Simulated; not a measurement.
Response to strain and stress in B

Consider B in a hypothetical crystal structure (space group Cmce, No. 64; a = 2.938 Å, b = 5.324 Å, c = 3.264 Å), not one of boron's ambient phases, which are built of B₁₂ icosahedra. Axes: x, y, z lie along a, b, c of the conventional cell.

Atoms relax in every strained cell; under biaxial strain the out-of-plane vector relaxes, under stress the whole cell.

The values are results of PBE (PAW; 420 eV plane waves; without spin-orbit coupling), not measurements.

Before the change:

| Property | Value |
|---|---|
| Pressure | 0.0 GPa |

### Question
The aim is a pressure between 7.2 GPa and 7.9 GPa. Which of these changes reaches it?
A) uniaxial strain ε_xx = +2.44 %
B) isotropic strain +4.48 %
C) isotropic strain +3.60 %
D) isotropic strain −0.91 %
E) biaxial strain +1.82 %, plane normal [001]

### Answer
D, isotropic strain −0.91 %. It gives 7.6 GPa; uniaxial strain ε_xx = +2.44 % gives -5.9 GPa; biaxial strain +1.82 %, plane normal [001] gives -8.3 GPa; isotropic strain +3.60 % gives -23.1 GPa; isotropic strain +4.48 % gives -27.3 GPa. Changes not listed may reach it too

For a metal this mesh is rough: anisotropic stresses are uncertain by several tenths of a GPa, and small strain energies follow. No symmetry-breaking start was tried, so stability is untested.
